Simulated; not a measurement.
Response to strain in ZnS

Start from ZnS in the wurtzite structure (space group P6_3mc, No. 186; a = 3.7822 Å, c = 6.2077 Å). Axes: x lies along a and z along c of the hexagonal cell.

Strains are applied to the cell and any free atomic positions relax.

Calculations: PBEsol, without spin-orbit coupling.

Notes on the quantities. energy relative to the base: free energy F.

```csv
uniaxial strain ε_xx (%),energy relative to the base (meV/atom)
0,0.0
0.6,?
1.2,1.1
1.8,2.4
2.4,4.2
3,6.6
```

### Question
Fit ΔE = Aε² + Bε³ (ε in %) to the rows shown and predict the withheld row.

### Answer
Least squares on the printed values gives A = 0.748 and B = -0.0053 meV/atom (largest residual 0.0 meV/atom); this predicts 0.3 meV/atom, and the run gives 0.3 meV/atom, in agreement.

No phonon test of stability was made.
